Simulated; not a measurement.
Start from FeO in the rock salt structure (space group Fm-3m, No. 225; a = 4.309 Å; ferromagnetic). Axes: x, y, z lie along the cube axes.

Calculations: DFT with PBE, PAW potentials and a 420 eV plane-wave cutoff, without spin-orbit coupling.

Before the change:

```
Quantity                               Value
-----------------------------  -------------
Shortest interatomic distance        2.154 Å
Magnetic state                 ferromagnetic
Largest site moment                  3.45 μB
```

It is then changed as follows: a free-standing slab of 3 layers (6 atoms, 2 a layer) is cut normal to the z axis, with 15 Å of vacuum and the in-plane cell held at bulk.

Task: What does the calculation give for the excess energy per area of both faces after the change?

Result: The excess energy per area of both faces (slab less bulk energy over the cell's area: twice a surface energy) amounts to 1.3 J/m² (uncertain by up to 0.1 J/m²).

Task: What happens to the change of the spacing d12 from its bulk value of 2.154 Å?

Result: The change of the spacing d12 from its bulk value of 2.154 Å amounts to -0.7 %.

Task: How does this affect the shortest interatomic distance?

Result: The shortest interatomic distance falls by 0.0867 Å (2.154 Å → 2.068 Å).

Task: Predict the new magnetic state.

Result: The magnetic state is still ferromagnetic.

Task: How does this affect the largest site moment?

Result: The largest site moment is nearly the same (3.45 μB against 3.41 μB).

Slab and bulk use different k-meshes, which limits the precision of the excess energy. No phonon test of stability was made. No Hubbard U is applied and the magnetic state is the run's own (FeO ferromagnetic); small cells can't hold the antiferromagnetic order that many such compounds have, so gaps and moments can be off. In its common phase, real FeO is an antiferromagnetic insulator at low temperature.
